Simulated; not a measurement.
System: GeSb2Te4 (R-3m, No. 166, 7 atoms in the cell; start mp-1224370). Method: HSE06 (PAW).

Output (set-up and result lines):

```
WARN output.stress: scf.exx.energy_threshold = 1e-6 eV is looser than the 7e-8 eV advised for a stress under a hybrid functional (1e-8 eV for each atom of the …
Crystal: 7 atoms, lattice volume = 201.871 Å³
Basis set: ecut = 460 eV, 4545 PW (Γ), FFT grids on a1−a3, a2−a3, a3, exchange–correlation on 60×60×192 points (8 copies of the dense FFT grid, shifted against one another)
Bands: 65, of which v1, the nominal top of the filled ones, is band 54 counted from 1 (53 counted from 0)
Symmetry: 12 space group operations
Space group: R-3m (ITA 166), of the structure as read, at distance tolerance 5.9e-5 Å
k-points: 65 of 512
SCF iter   1: F=—  HF=-45183.660504 eV  |F-HF|=—  |Δ(HF+E_count)|=         —  Δρ=2.28e-3  dr2=8.14e-2
SCF iter   2: F=—  HF=-45183.657454 eV  |F-HF|=—  |Δ(HF+E_count)|=   3.05e-3  Δρ=1.31e-3  dr2=3.19e-2
  ...
SCF 1 converged in 11 iterations: F = -45183.655013 eV  dr2 = 3.67e-10
Crystal: 7 atoms, lattice volume = 201.871 Å³
Initial density: handed on by an earlier stage of this run
Crystal: 7 atoms, lattice volume = 201.871 Å³
Crystal: 7 atoms, lattice volume = 201.871 Å³
SCF iter   2: F=—  HF=-45210.182084 eV  |F-HF|=—  |Δ(HF+E_count)|=  4.37e-11  Δρ=4.80e-7  dr2=4.63e-10
SCF iter   3: F=-45210.182084 eV  HF=-45210.182084 eV  |F-HF|=4.37e-11  |Δ(HF+E_count)|=  8.73e-11  Δρ=1.84e-7  dr2=1.20e-10
SCF 4 converged in 3 iterations: F = -45210.182084 eV  dr2 = 1.20e-10
Free energy (F): -45210.182084 eV
Internal energy: -45210.163602 eV  (E = F + TS)
E sigma→0 (E₀):  -45210.172843 eV
Fermi energy:    10.144808 eV
--- Forces (eV/Å), atoms counted from 1 ---
  atom   1  Ge    -0.00000000     0.00000000    -0.00000000
  atom   2  Sb     0.00000000    -0.00000000    -0.16570838
  atom   3  Sb    -0.00000000     0.00000000     0.16570838
  atom   4  Te    -0.00000000     0.00000000     0.19116597
  atom   5  Te     0.00000000    -0.00000000    -0.19116597
  atom   6  Te    -0.00000000     0.00000000     0.00653523
  atom   7  Te     0.00000000    -0.00000000    -0.00653523
--- Stress (GPa, compression-positive) ---
        0.720842       0.000000      -0.000000
        0.000000       0.720842       0.000000
       -0.000000       0.000000       0.761616
  P = ⅓ Tr σ = 0.7344 GPa (7.344 kbar)
```

Question: Write an input file that could have produced this run (the log leaves some choices open).

Answer: One answer among several that fit: 
Input:
```yaml
crystal:
  lattice:
    - [2.1231547884, 1.2258041515, 12.9276598546]
    - [-2.1231547884, 1.2258041515, 12.9276598546]
    - [0.0, -2.4516078143, 12.9276599009]
  atoms:
    - { symbol: Ge, position: [0.0, 0.0, 0.0] }
    - { symbol: Sb, position: [0.1415744527, 0.1415744527, 0.1415744527] }
    - { symbol: Sb, position: [0.8584255473, 0.8584255473, 0.8584255473] }
    - { symbol: Te, position: [0.4296062586, 0.4296062586, 0.4296062586] }
    - { symbol: Te, position: [0.5703937414, 0.5703937414, 0.5703937414] }
    - { symbol: Te, position: [0.2919163245, 0.2919163245, 0.2919163245] }
    - { symbol: Te, position: [0.7080836755, 0.7080836755, 0.7080836755] }
basis:
  ecutwfc: 460
  ecutrho_ratio: 4
  xc_grid: 2
kpoints:
  mp_grid: { grid: [8, 8, 8] }
hamiltonian:
  xc: hse06
  dispersion: none
  pseudopotentials: { kind: paw }
scf:
  occupations: { method: fermi_dirac, width: 0.05 }
  convergence: { dr2_threshold: 0.0000000007 }
output:
  forces: true
  stress: true
  eigenvalues: true
```

The PAW data were made under PBE.

Note: the run warned that the count of filled bands differs between k points. Note: PBE has no gap for this cell, and this HSE06 run finds none on its mesh either. Note: cell and atoms aren't relaxed at this level (largest force component 0.19 eV/Å, pressure 0.7 GPa).

The start is a Materials Project structure with a hypothetical stacking: separate Te–Ge–Te and Te–Sb–Sb–Te layers, where the known layered GeSb2Te4 has seven-atom layers Te–Sb–Te–Ge–Te–Sb–Te. The missing gap belongs to this stacking, not to the known phase.
